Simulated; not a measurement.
Unnamed-code run on SnSe2 (P-3m1, 3 atoms in the cell): self-consistent single point.

Method: PBEsol, PAW files made with PBE (plane waves; the unnamed code).

```xyz
3
Lattice="3.7639 0.0000 0.0000 -1.8820 3.2596 0.0000 0.0000 0.0000 6.3542" Properties=species:S:1:pos:R:3 pbc="T T T"
Sn     0.0000     0.0000     0.0000
Se     1.8820     1.0865     4.8108
Se     0.0000     2.1731     1.5434
```

Reference input (self-consistent single point, DFT, PBE, plane waves, PAW files): basis.ecutwfc = 420 eV; kpoints.mp_grid.grid = 8 8 4; hamiltonian.xc = pbe; hamiltonian.pseudopotentials = {kind: paw} (the program's default PAW files); scf.occupations.method = fixed. This run's input differs from it in these lines:

Unnamed-code input:
```diff
@@ -14,3 +14,3 @@
 hamiltonian:
-  xc: pbe
+  xc: pbesol
   pseudopotentials: { paw: { folder: ./paw }, kind: paw }
```

Output (repeated stretches shortened):

```
SCF iter   1: F=—  HF=-16799.693810 eV  |F-HF|=—  |Δ(HF+E_count)|=         —  Δρ=3.25e-2  dr2=1.66e0  ethr=3.10e-3  ⟨swp⟩=4.9  Hψ=3589  notcnv=0  defer=100
all-band conjugate gradients solve this SCF's bands
preconditioner: auto → Resta (q_TF=auto, 2.499 Å⁻¹)
SCF iter   2: F=—  HF=-16799.319028 eV  |F-HF|=—  |Δ(HF+E_count)|=   3.75e-1  Δρ=1.61e-2  dr2=2.37e-1  ethr=3.10e-3  ⟨swp⟩=2.0  Hψ=1423  notcnv=0  defer=42
   [... lines left out ...]
SCF iter   6: F=—  HF=-16799.255854 eV  |F-HF|=—  |Δ(HF+E_count)|=   1.96e-4  Δρ=1.21e-4  dr2=1.43e-5  ethr=3.77e-7  ⟨swp⟩=3.0  Hψ=1816  notcnv=0  defer=102
SCF iter   7: F=—  HF=-16799.255882 eV  |F-HF|=—  |Δ(HF+E_count)|=   2.85e-5  Δρ=3.76e-5  dr2=1.14e-6  ethr=3.11e-8  ⟨swp⟩=2.9  Hψ=1754  notcnv=0  defer=36
SCF iter   8: F=—  HF=-16799.255885 eV  |F-HF|=—  |Δ(HF+E_count)|=   3.08e-6  Δρ=7.10e-6  dr2=1.10e-7  ethr=2.47e-9  ⟨swp⟩=2.0  Hψ=1225  notcnv=0  defer=45
SCF iter   9: F=-16799.255886 eV  HF=-16799.255886 eV  |F-HF|=1.12e-8  |Δ(HF+E_count)|=   1.50e-7  Δρ=2.94e-6  dr2=8.52e-9  ethr=2.17e-10  ⟨swp⟩=11.1  Hψ=4871  notcnv=0
SCF 1 converged in 9 iterations: F = -16799.255886 eV  dr2 = 8.52e-9
Free energy (F): -16799.255886 eV
Internal energy: -16799.255886 eV  (E = F + TS)
E sigma→0 (E₀):  -16799.255886 eV
Fermi energy:    7.572100 eV
--- Forces (eV/Å), atoms counted from 1 ---
  atom   1  Sn    -0.00000000    -0.00000000    -0.00000000
  atom   2  Se     0.00000000    -0.00000000    -0.63626652
  atom   3  Se    -0.00000000     0.00000000     0.63626652
--- Stress (GPa, compression-positive) ---
        3.295252      -0.000000      -0.000000
       -0.000000       3.295252       0.000000
       -0.000000       0.000000       3.731204
  P = ⅓ Tr σ = 3.4406 GPa (34.406 kbar)
  The stress holds the Pulay correction. Without it, at fixed plane waves, as pw.x and ABINIT print it: P = 3.4282 GPa
```

The run converged in 9 iterations. Against the reference run the pressure goes from 6.44 to 3.44 GPa, the largest force goes from 0.851 to 0.636 eV/Å and the gap on the mesh goes from 0.837 to 0.765 eV.

The starting cell comes from a database of computed structures (which also holds hypothetical and non-ambient phases and stackings), without a prior relaxation at this level. Its lattice was rescaled by a random factor within 2.5 % of one. With a pressure of about 3 GPa the cell is away from its equilibrium volume at this level. The unnamed code's pressure includes its estimate of the finite-basis (Pulay) stress.
